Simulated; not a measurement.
## How far to go with the plane-wave cutoff: MnSi (R3, 8 atoms in the cell)

```
CELL_PARAMETERS angstrom
      4.54632     0.00000     0.00000
      0.00000     4.54632     0.00000
      0.00000     0.00000     4.54632
ATOMIC_POSITIONS crystal
  Mn 0.86300 0.63700 0.36300
  Mn 0.36300 0.86300 0.63700
  Mn 0.14335 0.14335 0.14335
  Mn 0.63700 0.36300 0.86300
  Si 0.15500 0.34500 0.65500
  Si 0.65500 0.15500 0.34500
  Si 0.84500 0.84500 0.84500
  Si 0.34500 0.65500 0.15500
```
Moments meant for the start (each program seeds them in its own way; μB, in the order of the atoms Mn Mn Mn Mn Si Si Si Si): 1.0 1.0 1.0 1.0 0.0 0.0 0.0 0.0.

Level of theory: PBE (plane waves, PAW).

Base settings: basis.ecutwfc = 420 eV; kpoints.mp_grid.grid = 3 3 3; hamiltonian.xc = pbe; hamiltonian.pseudopotentials = {kind: paw} (the program's default PAW files); magnetization.spin_polarized = true; scf.occupations.method = gaussian; scf.occupations.width = 0.1 eV.

The second cell is the first with its lattice scaled by 0.98.

The mesh stays at the base's, so the ladder's end is converged at best in this setting alone.

The first pressure column holds the program's estimate of the finite-basis (Pulay) stress, which hides part of the cutoff error; the other is without it.

Only quantities that move along the ladder and can be compared are tabulated.

The magnetic state is not the same in all runs (site moments differ, or a search went on to a lower state), so steps between rows are not convergence errors alone.

The count of work is k-points × plane waves × bands × iterations; it is no time. 

The starting cell has typed, rounded lattice constants, without a prior relaxation at this level. Its lattice was rescaled by up to half a per cent. One atom was moved a little off its site on purpose. The magnetic order is the one reached from the typed start; others were not searched systematically. In the base run, with a pressure of about -4 GPa the cell is away from its equilibrium volume at this level. Without a gap this mesh is coarse (it stands for a supercell whose shortest vector is 14 Å).

```csv
basis.ecutwfc,free energy less the last step's (meV/atom),energy of the compressed cell less the first (meV/atom),pressure (GPa),pressure without the Pulay estimate (GPa),largest difference of a force vector from the last step's (eV/Å),count of work / last
145 eV,30674.26,-214.74,-69.75,-1384.50,5.583,0.17
170 eV,12835.21,692.31,9.80,-653.62,2.077,0.067
190 eV,6582.36,340.55,15.09,-377.92,1.028,0.092
210 eV,3359.52,-34.09,10.98,-221.35,0.297,0.077
230 eV,1630.94,-30.99,0.41,-123.20,0.105,0.12
250 eV,735.97,60.06,-3.27,-65.94,0.155,0.15
295 eV,132.05,-0.71,-3.55,-18.86,0.033,0.16
335 eV,18.45,11.69,-3.97,-6.80,0.004,0.21
380 eV,2.52,8.97,-4.18,-4.48,0.001,0.23
420 eV,1.18,8.88,-4.20,-4.25,0.000,0.27
460 eV,0.84,8.87,-4.21,-4.24,0.000,0.31
505 eV,0.54,8.89,-4.20,-4.23,0.000,0.36
565 eV,0.32,8.88,-4.21,-4.22,0.000,0.42
630 eV,0.19,8.88,-4.21,-4.22,0.000,0.50
735 eV,0.06,8.86,-4.21,-4.22,0.000,0.63
840 eV,0.02,8.86,-4.21,-4.21,0.000,0.76
1010 eV,0.00,8.86,-4.21,-4.21,0.000,1.0
```

Coarsest basis.ecutwfc that holds the pressure without the Pulay estimate within 0.5 GPa of the last step, with all finer ones: 380 eV, at 0.23 of the last step's count of work; the step before is off by 2.6 GPa.

Coarsest basis.ecutwfc that holds the pressure within 0.05 GPa of the last step, with all finer ones: 380 eV, at 0.23 of the last step's count of work; the step before is off by 0.24 GPa.

Coarsest basis.ecutwfc that holds the forces within 0.01 eV/Å of the last step, with all finer ones: 335 eV, at 0.21 of the last step's count of work; the step before is off by 0.033 eV/Å.

The energy difference between the two cells stays within 1 meV/atom of the last step's from 380 eV on, the total only from 460 eV on: much of the error is common to both cells and cancels.

At the lowest cutoff the pressure without the Pulay estimate lies 1380 GPa under the last step's, the usual sign of Pulay stress in an incomplete plane-wave basis.

Keys are those of the program.
